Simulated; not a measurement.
Defect: Ti vacancy in TiPt3 (Pm-3m), neutral cell. Calculation: PBE, PAW (plane waves to 420 eV).

Cell of 32 host sites held at the relaxed PBE lattice; a 2×2×2 k-point mesh shifted by half a step; Fermi-Dirac width 0.10 eV, spin-restricted; finite-size errors left in. No zero-point or tunnelling terms. Spin-orbit coupling is left out. Forms of the defect that were not tried may lie lower.

Barriers: single points on a 4×4×4 k-point mesh shifted by half a step at the bands' geometries (they differ from the bands' own by up to 0.14 eV, and are uncertain by about as much).

Relaxed starting cell (atoms counted from 1):

```yaml
crystal:
  lattice:
    - [7.89638, 0.00000, 0.00000]
    - [0.00000, 7.89638, 0.00000]
    - [0.00000, 0.00000, 7.89638]
  atoms:
    - { symbol: Ti, position: [0.99921, 0.99987, 0.50190] }
    - { symbol: Ti, position: [0.99905, 0.50004, 0.00224] }
    - { symbol: Ti, position: [0.99904, 0.49991, 0.50183] }
    - { symbol: Ti, position: [0.49934, 0.99991, 0.00236] }
    - { symbol: Ti, position: [0.49930, 0.99986, 0.50216] }
    - { symbol: Ti, position: [0.49908, 0.49995, 0.00228] }
    - { symbol: Ti, position: [0.49934, 0.50004, 0.50198] }
    - { symbol: Pt, position: [0.24960, 0.25039, 0.00218] }
    - { symbol: Pt, position: [0.24914, 0.24997, 0.50214] }
    - { symbol: Pt, position: [0.24967, 0.74952, 0.00220] }
    - { symbol: Pt, position: [0.24918, 0.74990, 0.50221] }
    - { symbol: Pt, position: [0.74858, 0.25050, 0.00217] }
    - { symbol: Pt, position: [0.74919, 0.24998, 0.50208] }
    - { symbol: Pt, position: [0.74884, 0.74954, 0.00214] }
    - { symbol: Pt, position: [0.74915, 0.75004, 0.50211] }
    - { symbol: Pt, position: [0.99911, 0.25056, 0.25257] }
    - { symbol: Pt, position: [0.99897, 0.25037, 0.75170] }
    - { symbol: Pt, position: [0.99920, 0.74946, 0.25264] }
    - { symbol: Pt, position: [0.99925, 0.74954, 0.75152] }
    - { symbol: Pt, position: [0.49916, 0.25002, 0.25223] }
    - { symbol: Pt, position: [0.49918, 0.25013, 0.75208] }
    - { symbol: Pt, position: [0.49920, 0.75010, 0.25215] }
    - { symbol: Pt, position: [0.49919, 0.74990, 0.75226] }
    - { symbol: Pt, position: [0.24969, 0.99995, 0.25273] }
    - { symbol: Pt, position: [0.24971, 0.00000, 0.75153] }
    - { symbol: Pt, position: [0.24927, 0.49997, 0.25219] }
    - { symbol: Pt, position: [0.24895, 0.49995, 0.75217] }
    - { symbol: Pt, position: [0.74864, 0.00003, 0.25260] }
    - { symbol: Pt, position: [0.74868, 0.99993, 0.75172] }
    - { symbol: Pt, position: [0.74896, 0.50008, 0.25211] }
    - { symbol: Pt, position: [0.74912, 0.50008, 0.75209] }
```

End state 1 differs by these moves (Å; atoms that move under 0.08 Å are left out):

```json
[
 {"atom": "14", "element": "Pt", "Δx": "1.87", "Δy": "1.87", "Δz": "0.00"}
]
```

Q: Give the forward and backward barriers to end state 1 at the level PBE, PAW.

A: forward 2.51 eV, backward 0.51 eV; at the saddle point atom 14 has neighbours 4 Pt at 2.63, 2 Pt at 2.95, 4 Pt at 3.40; 2 Ti at 3.19 Å. The saddle point's order was not checked, and it lies on a symmetry element of the cell, where a band can be held.
